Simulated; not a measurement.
**PbTiO3 with two functionals, pressure 9 GPa**

Take PbTiO₃ in the cubic perovskite structure (space group Pm-3m, No. 221; a = 3.967 Å) as the base.

(Cell as relaxed with PBE.)

Levels (PAW, earlier PAW set): PBE (420 eV, no spin-orbit coupling); r2SCAN (500 eV, scalar-relativistic without spin-orbit coupling).

Each level relaxes its own structure.

```json
[
 {"base": "volume per atom", "PBE": "12.48 Å³", "r2SCAN": "12.19 Å³"},
 {"base": "lattice parameter a", "PBE": "3.967 Å", "r2SCAN": "3.936 Å"},
 {"base": "band gap", "PBE": "1.66 eV", "r2SCAN": "1.93 eV"}
]
```

It is then changed as follows: a hydrostatic pressure of 9 GPa.

```tsv
quantity	PBE	r2SCAN
lattice parameter a	3.905 Å	(withheld)
valley order (the lowest conduction-band minima on the path, energy above the VBM, named in the base's zone)	Γ 1.60 eV; a point along ⟨100⟩, about 0.1 Å⁻¹ from Γ 1.60 eV; X along ⟨100⟩ 1.61 eV; a point along ⟨111⟩, about 0.7 Å⁻¹ from Γ 2.66 eV	(withheld)
shift of the gap caused by the change	-0.06 eV	(withheld)
```

Question: What does r2SCAN give?

Answer: 
- lattice parameter a, r2SCAN: 3.880 Å
- valley order (the lowest conduction-band minima on the path, energy above the VBM, named in the base's zone), r2SCAN: Γ 1.87 eV; X along ⟨100⟩ 1.87 eV
- shift of the gap caused by the change, r2SCAN: -0.06 eV

PBE's lattice parameter a lies 0.025 Å above r2SCAN's (0.6 %); they order the valleys differently; the two agree on the shift of the gap caused by the change. Neither level is exact; r2SCAN is the comparison here, not a measurement.

With Pb present, leaving out spin-orbit coupling can change the band edges. Load acts through the strain it causes; cell and atoms are relaxed under it. Whether these cells are dynamically stable was not tested. No other phases were tried under pressure. The final runs are not spin-polarised. Many cubic perovskites are stable only at high temperature; tilts and polar distortions were not tested. This is not the structure that PbTiO3 has at room temperature and ambient pressure.
